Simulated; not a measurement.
Structures of equal composition on the (100) surface of rock-salt TiC: a layer of Mo, one atom over each C; a layer of Mo, one atom over each Ti. The slabs share one bottom face, and each structure is named by its start. These are constructed structures in small cells; real faces may alloy, dewet or reconstruct in larger ones, and not all known structures of the face are among them. Slabs of about 13 Å with all that they carry, Fermi-Dirac smearing of 0.1 eV. Bottom of the slabs: a bare face, its two planes held. Relaxed from the named starts with such symmetry as they have, on meshes of like density; energies extrapolated to zero smearing; no spin-orbit coupling, no U. Spin-polarised runs, if any, are marked in brackets, and their order is one that fits the cell; the others ran without spin.

Host crystal: rock-salt TiC, a metal or without a clear band gap (PBE).

Level of theory: PBE (plane waves to 420 eV, PAW).

### Question
Rank these by energy per 1x1 cell (lowest first), as PBE gives it.

### Answer
a layer of Mo, one atom over each C (0.000 eV), a layer of Mo, one atom over each Ti (1.708 eV (4 C–Mo bonds formed; 5 C–Ti bonds broke))
